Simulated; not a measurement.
The parent structure is BN in the zinc blende structure (space group F-43m, No. 216; a = 3.624 Å). Axes: x, y, z lie along the cube axes.

Method: PBE (PAW, no SOC), earlier PAW set.

Strains are applied to the cell and any free atomic positions relax.

One change was made to it. Results:

The band gap grows by 0.16 eV, from 4.46 eV to 4.62 eV; the energy grows by 0.202 eV/atom; the gap character is still indirect, Γ → X; the electron mass (principal values) goes from 0.30, 0.30, 0.91 mₑ (at X) to 0.29, 0.29, 0.86 mₑ (at X); the hole mass (degenerate bands, along [100]) changes from 0.50, 0.53, 0.53 mₑ (at Γ) to 0.48, 0.48, 0.57 mₑ (at Γ).

What was done to the base?
(A) uniaxial strain ε_yy = −1.64 %
(B) uniaxial strain ε_xx = −0.67 %
(C) isotropic strain −1.87 %
(D) isotropic strain −5.31 %
(E) isotropic strain −2.65 %

D, isotropic strain −5.31 %. For comparison, the band gap in the other runs: isotropic strain −1.87 % gives 4.52 eV; uniaxial strain ε_xx = −0.67 % gives 4.35 eV; uniaxial strain ε_yy = −1.64 % gives 4.18 eV; isotropic strain −2.65 % gives 4.54 eV.

Masses are band curvatures over ±0.01 Å⁻¹ around the edge. Stability against distortions was not tested. Labels are those of the standard path for the cell's own space group.
